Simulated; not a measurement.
**What Nb on a Mo site, symmetric start does to Mo**

The parent structure is a 12-atom supercell of Mo in the bcc (W type) structure (space group Im-3m, No. 229; a = 3.1506 Å) at its relaxed geometry.

One thing is altered: one Mo atom is replaced by Nb, atoms relaxed at fixed cell.

Calculations: Kohn–Sham DFT with the r2SCAN functional, run with PAW and 500 eV plane waves, spin-orbit coupling left out. Settings: 7×7×5 k-points, 0.05 eV Fermi–Dirac smearing.

- Pressure: 3.2 GPa (base 0.3 GPa)
- Energy gained by relaxation: 0.02 eV
- Largest displacement of a host atom from its site in the perfect cell: 0.02 Å

Cost of the whole job for the changed cell (relaxation, final SCF and bands): about 20 core-minutes (a rough figure).

The cell is small, so the values are those of an ordered compound at a high defect concentration; dilute-limit values will differ. The defect started on the symmetric site and kept its symmetry, so it may sit on a saddle. All final runs are without spin polarisation. The defect cell is not spin-polarised.
